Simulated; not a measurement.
Model: beta-cristobalite SiO2(100) with geminal silanols, 2x2 cell, lowest Si atoms H-capped and held; cell 10.3 x 10.3 Å; in-plane lattice constant set by hand; about 5 Å thick over its heavy atoms, 20 atoms held. The numbers are results of PBE-D3(BJ) (plane waves to 420 eV, PAW), not measurements. Sampling: 1x1x1 k points. The slab states were run without spin polarisation. Slab thickness, cell and mesh are as stated and are not converged limits. No zero-point or entropy terms are included. Relaxed states are local minima reached from one prepared geometry each.

End state of this step: B2H6 exchanges a ligand with a surface O-H group and H2 forms. Atoms near the product:

| atom | x (Å) | y (Å) | z (Å) |
|---|---|---|---|
| O(36) | 1.493 | 0.005 | 6.643 |
| H(37) | 1.286 | -0.318 | 7.533 |
| O(40) | 1.443 | 5.018 | 6.662 |
| H(41) | 2.353 | 5.294 | 6.454 |
| O(44) | 4.121 | 0.638 | 6.850 |
| H(45) | 3.168 | 0.466 | 6.649 |
| O(50) | 4.106 | 5.861 | 6.741 |
| H(51) | 2.750 | 3.326 | 8.230 |
| B(a0) | 3.984 | 6.703 | 7.835 |
| B(a1) | 5.275 | 7.808 | 8.345 |
| H(a2) | 4.278 | 8.027 | 7.562 |
| H(a3) | 5.035 | 6.602 | 8.728 |
| H(a4) | 3.277 | 2.789 | 8.282 |
| H(a5) | 2.964 | 6.692 | 8.457 |
| H(a6) | 6.297 | 7.811 | 7.714 |
| H(a7) | 5.104 | 8.507 | 9.297 |

Q: What energy does it take to move H2 into the gas, one a cell, with the surface relaxed behind it, and what are its closest contacts before it leaves?

A: 0.09 eV. Its closest contact to the surface is H(51) to O(40) at 2.65 Å; no covalent or hydrogen bond holds it, so it is physisorbed.

The cristobalite slab is an idealised model of a hydroxylated silica surface, not a relaxed bulk phase.
